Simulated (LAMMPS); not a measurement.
Quenches at 1e+14 K/s across the composition of Ag (fcc) with a share x of Ag sites Pd; each row starts from its own melt temperature.

All values are model results, not measurements: classical MD, pair style eam, the elements' _u3.eam files (universal-3 set of Foiles, Baskes and Daw); code LAMMPS.

| x | density | state |
|---|---|---|
| 0.25 | 10.4 g/cm³ (one sample) | glass |
| 0.5 | 10.9 g/cm³ (one sample) | glass |
| 0.75 | 11.3 g/cm³ (one sample) | glass |
